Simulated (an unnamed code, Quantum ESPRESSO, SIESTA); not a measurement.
# One structure in several programs: ScCuO2 (P6_3/mmc, 8 atoms in the cell)

Self-consistent single point.

```
CELL_PARAMETERS angstrom
      3.22138     0.00000     0.00000
     -1.61069     2.78980     0.00000
      0.00000     0.00000    11.38010
ATOMIC_POSITIONS crystal
  Sc 0.00000 0.00000 0.00000
  Sc 0.00000 0.00000 0.50000
  Cu 0.66667 0.33333 0.75000
  Cu 0.33333 0.66667 0.25000
  O  0.33333 0.66667 0.41034
  O  0.66667 0.33333 0.58966
  O  0.66667 0.33333 0.91034
  O  0.33333 0.66667 0.08966
```

Shared settings, as the unnamed code writes them: kpoints.mp_grid.grid = 11 11 3; scf.occupations.method = fermi_dirac; scf.occupations.width = 0.05 eV. Potentials and cutoffs stand in the table.

```tsv
code	model	pressure (GPa)	largest force (eV/Å)	gap on the mesh (eV)	cutoff
Quantum ESPRESSO	LDA (PZ)+U, GBRV 1.5 ultrasoft (LDA) pseudopotentials	-4.01	0.165	2.560	50 Ry
unnamed code	LDA (PW92)+U, PAW files made with PBE	-4.10	0.246	2.566	420 eV
SIESTA	LDA PW92+U, numerical atomic orbitals DZP, PseudoDojo LDA standard norm-conserving potentials (rewritten from UPF to PSML)	-1.40	0.284	2.657	grid 400 Ry
```

Hubbard term: U Sc-3d 4 eV, on ortho-atomic projectors in Quantum ESPRESSO and the unnamed code and on SIESTA's own localised projectors there.

Gaps are read on the mesh.

On the unnamed code's run: spin polarisation is off. The U value is a test value, and it acts on a 3d shell that is formally empty (Sc³⁺).

The spread over the programs that give each value: pressure within 2.70 GPa; largest force within 0.119 eV/Å; gap on the mesh within 0.097 eV.

SIESTA uses small atom-centred bases, whose incompleteness enters pressures, forces and empty levels differently from a plane-wave cutoff. The unnamed code's pressure is given at a fixed set of plane waves, as the other plane-wave codes print theirs; with its correction for the finite basis it is -3.69 GPa (the shift of 0.41 GPa shows how far the cutoff is from converged). The same LDA comes in different parametrisations, which differ slightly. The same U acts on different projectors in each program, which moves gaps, moments and pressures. In the pressure, SIESTA (by 2.66) lies more than 1 GPa from the median of the plane-wave programs.

The starting cell comes from a database of computed structures (which also holds hypothetical and non-ambient phases and stackings), without a prior relaxation at this level.

Keys are those of the unnamed code.
